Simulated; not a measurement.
A stack in vacuum: 3 layers of TaS2, started at antiparallel, shifted by (2/3,1/3) (TaS2 trigonal-prismatic (1H); facing atoms over hollows or bridges).

These are PBE+D3(BJ) (plane waves to 420 eV, PAW) values and carry that method's errors. Spin–orbit coupling is left out; the runs are not spin-polarised. Its k-point mesh 15×15×1, Fermi–Dirac width 0.05 eV. A dipole correction is on.

Problem. Predict its spacing.

Solution. The gap between facing atomic planes is 2.75, 2.75 Å, the step of the vacuum level across the stack (top less bottom) comes out as 0.00 eV and the work functions of the lower and upper faces comes out as 5.97 and 5.97 eV.
